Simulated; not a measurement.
Starting structure for a constructed model of the (111) surface of fcc Cu, a pseudomorphic layer of Co in the host's stacking (bottom of the slab: a bare face, its two planes held).

```xyz
7
Lattice="2.5668 0.0000 0.0000 -1.2834 2.2229 0.0000 0.0000 0.0000 29.0000" Properties=species:S:1:pos:R:3 pbc="T T T"
Cu     0.0000     1.4819     8.1321
Cu     1.2834     0.7410    10.2278
Cu     0.0000     0.0000    12.3236
Cu     0.0000     1.4819    14.4194
Cu     1.2834     0.7410    16.5152
Cu     0.0000     0.0000    18.6110
Co     0.0000     1.4819    20.8679
```

These are PBE (plane waves to 420 eV, PAW) values and carry that method's errors.

Model: 7-atom slab, 12.7 Å thick at the start with caps and adatoms (thin: gaps and levels are the slab's own), 17x17x1 mesh, Fermi-Dirac 0.1 eV, dipole correction, 2 atoms held, the rest relaxed; held to the start's symmetry, so lower structures may exist; spin-polarised, no spin-orbit, no U. Held atoms (counted from 1): 1, 2.

Question: Which atoms move most when this structure relaxes, how far, and what energy is gained?

Answer: the energy falls by 0.069 eV. In PBE it is, or lies within 0.01 eV a 1x1 cell of, the lowest of the 2 structures of its composition computed so far; subsurface sites and larger cells were not tried. Moves over a fifth of the largest (Å, atoms counted from 1):

```tsv
atom	Δx	Δy	Δz
Co7	0.00	0.00	-0.19
```

Path of the relaxation:

```tsv
step	E − E_final (eV)	largest force component (eV/Å)
1	0.069	0.614
2	0.011	0.292
3	0.000	0.059
4	0.000	0.002
```
